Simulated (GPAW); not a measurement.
Input and output of a zone-centre phonon calculation for ZnS (F-43m, 2 atoms in the cell) (GPAW).

Level of theory: PBE, GPAW PAW datasets PBE (gpaw-data 1.0.1) (plane waves; GPAW).

```yaml
crystal:
  lattice:
    - [0.00000, 2.71853, 2.71853]
    - [2.71853, 0.00000, 2.71853]
    - [2.71853, 2.71853, 0.00000]
  atoms:
    - { symbol: Zn, position: [0.00000, 0.00000, 0.00000] }
    - { symbol: S, position: [0.25000, 0.25000, 0.25000] }
```

Reference input (self-consistent single point, DFT PBE, plane waves, GPAW PAW datasets PBE (gpaw-data 1.0.1)): mode = pw; ecut = 800 eV; xc = PBE; kpts = 5 5 5; mesh shift (steps) = 0 0 0; occupations.name = fermi-dirac; occupations.width = 0.02 eV; nbands = -6; convergence.bands = -4; symmetry.symmorphic = false; symmetry.tolerance = 0.0005; maxiter = 150. This run's input differs from it in these lines:

```diff
@@ -2,2 +2,3 @@
 from ase.units import GPa
+from ase.vibrations import Vibrations
 from gpaw import GPAW, PW, FermiDirac
@@ -14,7 +15,7 @@
             xc='PBE',
-            kpts=(5, 5, 5),
-            occupations=FermiDirac(0.02),
+            kpts=(7, 7, 7),
+            occupations=FermiDirac(0.0),
             nbands=-6,
-            convergence={'bands': -4},
-            symmetry={'symmorphic': False, 'tolerance': 0.0005},
+            convergence={'density': 1e-05, 'bands': -4},
+            symmetry={'point_group': False},
             maxiter=150,
@@ -32 +33,6 @@
 
+vib = Vibrations(atoms, delta=0.02)
+vib.run()
+vib.summary()
+frequencies = vib.get_frequencies()
+
```

Output (repeated stretches shortened):

```
     iter     time        total  log10-change:
                         energy   eigst   dens
iter:   1 --:--:--    -7.224991   +0.95
iter:   2 --:--:--    -7.200150   +0.25  -1.17
iter:   3 --:--:--    -6.933188   -0.81  -1.20
iter:   4 --:--:--    -6.947608   -1.63  -1.50
iter:   5 --:--:--    -6.980233   -1.52  -1.62
iter:   6 --:--:--    -6.962484   -3.33  -2.24
iter:   7 --:--:--    -6.972994   -3.59  -2.31
iter:   8 --:--:--    -6.931033   -2.02  -2.25
iter:   9 --:--:--    -6.931367   -3.17  -3.15
iter:  10 --:--:--    -6.931391c  -4.20  -3.30
iter:  11 --:--:--    -6.931884c  -3.91  -3.34
iter:  12 --:--:--    -6.931413c  -3.97  -3.26
iter:  13 --:--:--    -6.931418c  -5.21  -4.31
iter:  14 --:--:--    -6.931416c  -5.68  -4.27
iter:  15 --:--:--    -6.931416c  -7.15  -4.43
iter:  16 --:--:--    -6.931415c  -6.48  -4.50
iter:  17 --:--:--    -6.931415c  -7.29  -4.75
iter:  18 --:--:--    -6.931415c  -7.18  -4.76
iter:  19 --:--:--    -6.931415c  -7.91c -4.99
iter:  20 --:--:--    -6.931415c  -7.88c -5.09c
Converged after 20 iterations.

Dipole moment: (-2.969084, -2.969084, -2.969084) |e|*Ang

Energy contributions relative to reference atoms: (reference = -59718.946550)

Kinetic:        +10.067755
Potential:       -8.654191
External:        +0.000000
XC:              -8.429460
Entropy (-ST):   +0.000000
Local:           +0.084482
SIC:             +0.000000
--------------------------
Free energy:     -6.931415
Extrapolated:    -6.931415

Showing only first 2 kpts
 Kpt  Band  Eigenvalues  Occupancy
  0     7      3.55470    2.00000
  0     8      3.55470    2.00000
  0     9      5.57775    0.00000
  0    10      9.93621    0.00000

  1     7      3.37348    2.00000
  1     8      3.37348    2.00000
  1     9      6.53931    0.00000
  1    10      9.84882    0.00000

Fermi level: 4.56622

Gap: 2.023 eV
Transition (v -> c):
   [... lines left out ...]
Atomic positions and initial magnetic moments
Free energy:     -6.930303
Fermi level: 4.57478
Gap: 2.006 eV
Atomic positions and initial magnetic moments
Free energy:     -6.930303
Fermi level: 4.57479
Gap: 2.006 eV
Atomic positions and initial magnetic moments
Free energy:     -6.930303
   [... lines left out ...]
No difference between direct/indirect transitions

Forces in eV/Ang:
  0 Zn   -0.00000    0.00000    0.11117
  1 S     0.00001    0.00001   -0.11039

---------------------
  #    meV     cm^-1
---------------------
  0    1.4i     10.9i
  1    1.1i      9.0i
  2    0.8i      6.2i
  3   32.8     264.7
  4   32.8     264.7
  5   32.8     264.9
---------------------
Zero-point energy: 0.049 eV
```

The undisplaced cell converged in 20 iterations. GPAW prints stress with tension positive. 

Summary of the result:
Pressure: 0.30 GPa
Zone-centre frequencies (cm⁻¹; negative means imaginary): -11, -9, -6, 265, 265, 265

The first three are the acoustic modes, which are zero by translational symmetry: their small imaginary values are numerical noise, not an instability. The three optical modes come out equal because the long-range electric field that raises the LO mode in polar ZnS isn't included, so 265 cm⁻¹ is the TO frequency.

The starting cell has typed, rounded lattice constants, without a prior relaxation at this level. Its lattice was rescaled by up to half a per cent. The gap in the log is the direct PBE gap at Γ.

Cost on one core of a shared machine: roughly 30 min.
